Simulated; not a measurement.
The parent structure is CdS in the wurtzite structure (space group P6_3mc, No. 186).

```cif
data_Cd2S2
_chemical_formula_sum 'Cd2 S2'
_space_group_name_H-M_alt 'P63mc'
_space_group_IT_number 186
_space_group_name_Hall 'P 6c -2c'
_cell_length_a 4.12347
_cell_length_b 4.12347
_cell_length_c 6.71109
_cell_angle_alpha 90.000
_cell_angle_beta 90.000
_cell_angle_gamma 120.000
loop_
_atom_site_label
_atom_site_type_symbol
_atom_site_symmetry_multiplicity
_atom_site_Wyckoff_symbol
_atom_site_fract_x
_atom_site_fract_y
_atom_site_fract_z
_atom_site_occupancy
Cd1 Cd 2 b 0.66667 0.33333 0.00080 1
S1 S 2 b 0.33333 0.66667 0.12440 1
```

The other end (x = 1) is CdTe in the wurtzite structure (space group P6_3mc, No. 186; a model cell, its experimental status unchecked): 34.18 Å³/atom, gap 0.69 eV; this end may not be an ambient phase.

Level of theory: PBEsol, no spin-orbit coupling.

Te replaces a fraction x of S; each row is one arrangement (x, atoms in the cell, starting space group or random), fully relaxed.

One change was made to it. Results:

```csv
quantity,base,after
mixing energy (to 0.01 eV only: unlike meshes or grids) (against an end that may be hypothetical),–,+0.04 eV/atom
deviation of the volume from the linear (Vegard-type) interpolation,–,-0.9 %
mean first-shell distances,–,"S–Cd 2.559 Å (end compound 2.521 Å), Te–Cd 2.755 Å (end compound 2.809 Å)"
band gap,1.09 eV,zero
```

Task: Which of these changes matches the shifts?
(A) x(Te) = 0.333, 12 atoms, P3m1
(B) x(Te) = 0.333, 12 atoms, Cm
(C) x(Te) = 0.75, 8 atoms, P3m1
(D) x(Te) = 0.5, 12 atoms, Cm

Result: A, x(Te) = 0.333, 12 atoms, P3m1. For comparison, the band gap in the other runs: x(Te) = 0.75, 8 atoms, P3m1 gives 0.23 eV; x(Te) = 0.333, 12 atoms, Cm gives 0.35 eV; x(Te) = 0.5, 12 atoms, Cm gives 0.40 eV.

Each cell is one ordered arrangement of few atoms, which overstates ordering effects compared with a random alloy. Spin-orbit coupling, missing from the scalar runs, can matter with Te. No phonon test of stability was made. All final runs are without spin polarisation. This is not the structure that CdTe has at room temperature and ambient pressure. A zero or small gap of Cd3TeS2 and Cd4Te3S can be the functional's error rather than a property of the material.
